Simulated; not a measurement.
Functionals compared on H on the 1x1 (101) (indexed on the two-atom tetragonal cell) surface of TiAl (cut with top plane Al + Ti), one in a 2x1 cell, started at the site 'top Al', in the program (plane waves, PAW). The structure was relaxed with PBE; the other rows are single points on it, each with its references at the same level. Cutoff 420 eV (500 eV for r2SCAN).

Slab: 17 atoms, 7.1 Å thick at the start under the adsorbate (thin: gaps and levels are the slab's own); k 5x6x1, smearing 0.1 eV, dipole-corrected; 8 atoms held, the rest relaxed; symmetry of the start imposed; no spin, no spin-orbit, no U, no dispersion correction. At the end it is bonded to Al + 2 Ti. In PBE it is, or lies within 0.03 eV of, the lowest of the starts that converged. These notes are the PBE run's. Adsorption energies are against ½ H2(g). A negative adsorption energy means that the adsorbate is more stable on the surface than in its reference.

| functional | adsorption energy (eV) | work function of the top face (eV) | change of the work function (eV) | rough cost of the single point |
|---|---|---|---|---|
| PBE | -0.91 | 4.32 | 0.02 | – |
| RPBE | -0.79 | 4.20 | 0.01 | around 30 core-seconds (rough) |
| r2SCAN | [?] | [?] | [?] | very roughly 60 core-seconds |

Q: Fill in the missing entries.

A: 
- r2SCAN, adsorption energy (eV): -1.02
- r2SCAN, work function of the top face (eV): 4.35
- r2SCAN, change of the work function (eV): -0.02

The program is a code for electronic structure.
